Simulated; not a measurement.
Strongest site found for Cu on several surfaces, against an atom of fcc Cu.

Host crystals: zinc-blende InP, with a band gap; rock-salt MgO, with a band gap; monolayer 1H WS2, with a band gap; wurtzite ZnO, with a band gap (PBE, scalar-relativistic without spin-orbit coupling).

Level of theory: PBE (plane waves to 420 eV, PAW).

Counted are starts at which the adsorbate stayed whole and on top. Thin slabs; no dispersion, zero-point or thermal terms; negative values mean that Cu is held more strongly than in fcc Cu, and positive ones more weakly, not that a free Cu atom is repelled. At 5 to 7 Å² an adsorbate, Cu forms a full layer, and its Cu–Cu bonds count in the energy.

```csv
"surface, area an adsorbate","nearby host atoms (by distance, not all bonded)",E_ads (eV),shortest bond to the host (Å)
"bcc Ta (110), 31 Å²",4 Ta,-0.10,2.59
"monolayer 1H WS2 basal plane, 79 Å²",3 S + W,(withheld),2.28
"rock-salt MgO (100) (Mg + O on top), 36 Å²",4 Mg + O,2.63,(withheld)
"wurtzite ZnO (10-10) (O + Zn on top), 17 Å²",O + 2 Zn,1.59,1.93
"fcc Ni, ferromagnetic (111), 5 Å²",3 Ni,(withheld),2.53
"fcc Pd (111), 7 Å²",3 Pd,-0.03,2.61
"hcp Ru (0001), 6 Å²",3 Ru,-0.19,(withheld)
"zinc-blende InP (110) (In + P on top), 25 Å²",4 In + 3 P,(withheld),2.38
"bcc Mo (110), 7 Å²",4 Mo,-0.25,2.59
```

Question: Complete the blanks.

Answer: 
- monolayer 1H WS2 basal plane, 79 Å², E_ads (eV): 2.48
- rock-salt MgO (100) (Mg + O on top), 36 Å², shortest bond to the host (Å): 1.98
- fcc Ni, ferromagnetic (111), 5 Å², E_ads (eV): -0.15
- hcp Ru (0001), 6 Å², shortest bond to the host (Å): 2.64
- zinc-blende InP (110) (In + P on top), 25 Å², E_ads (eV): 0.96
